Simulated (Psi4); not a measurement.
Psi4 1.11, M06-2X/def2-svpd: C[SiH2]O/C=N/[SiH3], 15 atoms. The geometry is a generated start, not checked to be a minimum at this level.

- task: gradient
- method: m06-2x
- basis: def2-svpd
- memory: 7 GB
- scf_type: df (default)
- guess: auto, which took SAD (default)
- diis_max_vecs: 10 (default)
- scf_initial_accelerator: adiis (default)
- e_convergence: 1e-08 (default)
- d_convergence: 1e-08 (default)
- basis functions (reference run): 203
- grid points (reference run): 2731587

```xyz
15

C     -3.0806    -0.4529     0.9033
Si    -1.5319     0.1445     0.0768
O     -0.1809    -0.6251     0.6562
C      1.0884    -0.4033     0.2484
N      1.4112     0.4469    -0.6551
Si     3.1110     0.5404    -0.9960
H     -3.9601     0.0651     0.5091
H     -3.2227    -1.5259     0.7426
H     -3.0428    -0.2767     1.9826
H     -1.6665    -0.1081    -1.3806
H     -1.4198     1.6053     0.3201
H      1.7690    -1.0653     0.8168
H      3.5657    -0.8007    -1.4321
H      3.3492     1.5522    -2.0505
H      3.8110     0.9036     0.2585
```

Differences are taken against the run with dft_radial_points = 200, dft_spherical_points = 974, dft_pruning_scheme = none (default); no run here is proven converged. One run each, on a shared machine, so no times are given.

Settings tried, all else as in the reference:
- dft_radial_points = 99, dft_spherical_points = 590
- dft_radial_points = 50, dft_spherical_points = 194
- dft_radial_points = 150, dft_spherical_points = 770
- dft_radial_points = 75 (default), dft_spherical_points = 302 (default), dft_pruning_scheme = robust
- dft_radial_points = 75 (default), dft_spherical_points = 302 (default)
- dft_radial_points = 75 (default), dft_spherical_points = 302 (default), dft_pruning_scheme = treutler
- dft_radial_points = 75 (default), dft_spherical_points = 434
- dft_radial_points = 99, dft_spherical_points = 590, dft_pruning_scheme = robust
- dft_radial_points = 25, dft_spherical_points = 50
- dft_radial_points = 99, dft_spherical_points = 590, dft_pruning_scheme = treutler
- dft_radial_points = 35, dft_spherical_points = 110

**Question.** Which of these stay within 10 meV/atom in energy, 100 meV/Å in forces (largest component) of the reference run?

**Answer.** Within it: dft_radial_points = 150, dft_spherical_points = 770; dft_radial_points = 99, dft_spherical_points = 590; dft_radial_points = 99, dft_spherical_points = 590, dft_pruning_scheme = robust; dft_radial_points = 75 (default), dft_spherical_points = 434; dft_radial_points = 75 (default), dft_spherical_points = 302 (default); dft_radial_points = 75 (default), dft_spherical_points = 302 (default), dft_pruning_scheme = robust; dft_radial_points = 50, dft_spherical_points = 194; dft_radial_points = 75 (default), dft_spherical_points = 302 (default), dft_pruning_scheme = treutler; dft_radial_points = 99, dft_spherical_points = 590, dft_pruning_scheme = treutler. Outside: dft_radial_points = 35, dft_spherical_points = 110; dft_radial_points = 25, dft_spherical_points = 50.

| setting | grid points | energy against the reference | difference in forces (largest component) |
|---|---|---|---|
| the reference | 2731587 | — | — |
| dft_radial_points = 150, dft_spherical_points = 770 | 1629883 | −0.0028 meV/atom | 1.1 meV/Å |
| dft_radial_points = 99, dft_spherical_points = 590 | 827355 | −0.0099 meV/atom | 7.5 meV/Å |
| dft_radial_points = 99, dft_spherical_points = 590, dft_pruning_scheme = robust | 579609 | −0.010 meV/atom | 7.5 meV/Å |
| dft_radial_points = 75 (default), dft_spherical_points = 434 | 463280 | +0.048 meV/atom | 12 meV/Å |
| dft_radial_points = 75 (default), dft_spherical_points = 302 (default) | 322495 | −0.0077 meV/atom | 18 meV/Å |
| dft_radial_points = 75 (default), dft_spherical_points = 302 (default), dft_pruning_scheme = robust | 221491 | +0.087 meV/atom | 19 meV/Å |
| dft_radial_points = 50, dft_spherical_points = 194 | 140297 | +0.87 meV/atom | 41 meV/Å |
| dft_radial_points = 75 (default), dft_spherical_points = 302 (default), dft_pruning_scheme = treutler | 177931 | +2.5 meV/atom | 44 meV/Å |
| dft_radial_points = 99, dft_spherical_points = 590, dft_pruning_scheme = treutler | 432369 | +2.6 meV/atom | 53 meV/Å |
| dft_radial_points = 35, dft_spherical_points = 110 | 55844 | +47 meV/atom | 580 meV/Å |
| dft_radial_points = 25, dft_spherical_points = 50 | 18229 | −300 meV/atom | 1300 meV/Å |

Total energies are compared; such shifts often cancel in part in energy differences. The gradients leave out the derivatives of the grid weights. The tolerance is a choice made for this comparison.
